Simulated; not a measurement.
## Bilayers of like sheets

Plane-wave PAW runs of the program at PBE+D3(BJ), 420 eV, without spin–orbit coupling; bilayers in 1×1 cells each in the registry named, which need not be the lowest; interaction energies of the frozen layers; gaps on sampled points. Unlike sheets are strained to one cell, and sheets marked ML, silicene, germanene, stanene, blue-P, arsenene, antimonene, bismuthene, InS, InTe and GaTe are predicted or substrate-bound forms, here free.

| bilayer | spacing (Å) | interaction (meV/Å²) | PBE gap (eV) | HSE06 gap (eV) |
|---|---|---|---|---|
| SnS2 on SnS2, parallel; SnS2 octahedral (1T); facing atoms over hollows or bridges | 2.87 | -19.2 | 1.53 | 2.34 |
| GaN-ML on GaN-ML, antiparallel; facing Ga atop N and N atop Ga, held by symmetry | 2.43 | -52.1 | 2.34 | 3.59 |
| WSe2 on WSe2, parallel, shifted by (1/3,2/3); WSe2 trigonal-prismatic (1H); facing atoms over hollows or bridges | [?] | [?] | 1.32 | 1.84 |
| PbI2 on PbI2, parallel; PbI2 octahedral (1T); facing atoms over hollows or bridges | 3.21 | -12.2 | 2.45 | 3.18 |
| TaSe2 on TaSe2, antiparallel, shifted by (2/3,1/3); TaSe2 trigonal-prismatic (1H); facing atoms over hollows or bridges | [?] | [?] | – | – |

**Question.** Some entries are withheld; supply them.

**Answer.** 
- WSe2 on WSe2, parallel, shifted by (1/3,2/3); WSe2 trigonal-prismatic (1H); facing atoms over hollows or bridges, spacing (Å): 3.05
- WSe2 on WSe2, parallel, shifted by (1/3,2/3); WSe2 trigonal-prismatic (1H); facing atoms over hollows or bridges, interaction (meV/Å²): -34.9
- TaSe2 on TaSe2, antiparallel, shifted by (2/3,1/3); TaSe2 trigonal-prismatic (1H); facing atoms over hollows or bridges, spacing (Å): 2.85
- TaSe2 on TaSe2, antiparallel, shifted by (2/3,1/3); TaSe2 trigonal-prismatic (1H); facing atoms over hollows or bridges, interaction (meV/Å²): -36.5
